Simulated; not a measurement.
Start of a relaxation of BP-ML on WSe2 (WSe2 trigonal-prismatic (1H); BP-ML is planar boron phosphide; facing P atop Se, held by symmetry; BP-ML a predicted or substrate-bound sheet, here free; layers strained to one cell):

```xyz
5
Lattice="3.2855 0.0000 0.0000 -1.6427 2.8453 0.0000 0.0000 0.0000 24.7100" Properties=species:S:1:pos:R:3 pbc="T T T"
Se     1.6427     0.9484     9.0000
W      0.0000     1.8969    10.6800
Se     1.6427     0.9484    12.3600
B      0.0000     0.0000    15.7100
P      1.6427     0.9484    15.7100
```

The numbers are results of PBE+D3(BJ) (plane waves to 420 eV, PAW), not measurements. Scalar-relativistic, without spin–orbit coupling. Its k-point mesh 12×12×1, Fermi–Dirac width 0.01 eV. A dipole correction is on.

Held fixed: the whole cell; free forces relaxed under 0.012 eV/Å.

Task: What does it relax into, and how much energy is released?

Result: The energy falls by 0.032 eV, and the end has space group P3m1, which the start had and the run cannot lower; the largest move of an atom within the cell is 0.210 Å (B4).

```xyz
5
Lattice="3.2855 0.0000 0.0000 -1.6427 2.8453 0.0000 0.0000 0.0000 24.7100" Properties=species:S:1:pos:R:3 pbc="T T T"
Se     1.6427     0.9484     8.8569
W      0.0000     1.8969    10.5415
Se     1.6427     0.9484    12.2256
B      0.0000     0.0000    15.9204
P      1.6427     0.9484    15.9156
```
